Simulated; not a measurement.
Data:

Host crystal: wurtzite GaN, with a band gap (PBE, scalar-relativistic without spin-orbit coupling).

End structure of SiH3 on the (0001) surface of wurtzite GaN (2x2 N adatom at H3; a constructed slab, bottom: 3 H on 4 bottom sites), one in a cell of 36 Å², started at the site 'over Ga at depth 1.1 Å':

```xyz
48
Lattice="6.4370 0.0000 0.0000 -3.2185 5.5746 0.0000 0.0000 0.0000 32.5000" Properties=species:S:1:pos:R:3 pbc="T T T"
N      1.6121     0.9275    10.8285
N      4.8248     0.9275    10.8292
N     -0.0001     3.7197    10.8292
N      3.2187     3.7163    10.7556
Ga     0.0002     1.8580    11.4554
Ga     3.2182     1.9408    11.4180
Ga    -1.6810     4.6044    11.4180
Ga     1.6810     4.6040    11.4154
N      0.0000     1.8582    13.3981
N      3.2185     1.8582    13.3981
N     -1.6092     4.6455    13.3981
N      1.6092     4.6455    13.3981
Ga     1.6092     0.9291    14.0444
Ga     4.8277     0.9291    14.0444
Ga     0.0000     3.7164    14.0444
Ga     3.2185     3.7164    14.0444
N      1.6071     0.9303    16.0008
N      4.8298     0.9392    16.0161
N     -0.0077     3.7095    16.0161
N      3.2262     3.7119    16.0180
Ga     0.0117     1.8514    16.6727
Ga     3.2068     1.8518    16.6668
Ga    -1.6096     4.6587    16.6668
Ga     1.6095     4.6453    16.6382
N      0.0222     1.8453    18.6589
N      3.1957     1.8449    18.6554
N     -1.6090     4.6718    18.6554
N      1.6087     4.6458    18.6007
Ga     1.6095     0.9289    19.4163
Ga     4.8269     0.9271    19.2443
Ga     0.0014     3.7180    19.2442
Ga     3.2168     3.7174    19.2423
N      1.6085     0.9295    21.6385
N      4.8270     0.9098    21.2054
N      0.0164     3.7263    21.2053
N      3.2021     3.7259    21.2041
Ga    -0.1318     1.9340    22.0191
Ga     3.3481     1.9337    22.0183
Ga    -1.6095     4.4955    22.0182
Ga     1.6094     4.6453    21.7308
H      1.5963     0.9365     9.8026
H      4.8405     0.9369     9.8033
H     -0.0004     3.7014     9.8033
N     -1.6093     2.7872    23.2477
Si    -1.6120     2.7887    24.9992
H     -0.3855     3.4643    25.5339
H     -2.8117     3.5143    25.5293
H     -1.6409     1.3885    25.5335
```

Model: 48-atom slab, 13.4 Å thick at the start with caps and adatoms under the adsorbate (thin: gaps and levels are the slab's own), 4x4x1 mesh, Fermi-Dirac 0.01 eV, dipole correction, single point; no symmetry held, on the structure that PBE left; spin-polarised, ending with about 0.1 μB a cell, a value that depends on the mesh; orders that need a larger cell were not tried, no spin-orbit, no U, no dispersion correction. The slab shows no gap over 0.04 eV on its mesh. The program's check for a lower electronic state was not made. At the end it is bonded to N. In PBE it is, or lies within 0.03 eV of, the lowest of the starts that converged; the order may differ at this level.

A negative adsorption energy means that the adsorbate is more stable on the surface than in its reference.

Q: What change of the step from the bottom to the top vacuum level, against the clean slab does r2SCAN, at the PBE geometry and the start's symmetry give?

A: -0.76 eV

Q: Predict the adsorption energy against SiH4(g) − ½ H2(g) at the same level from r2SCAN, at the PBE geometry and the start's symmetry.

A: -43.3 kcal/mol
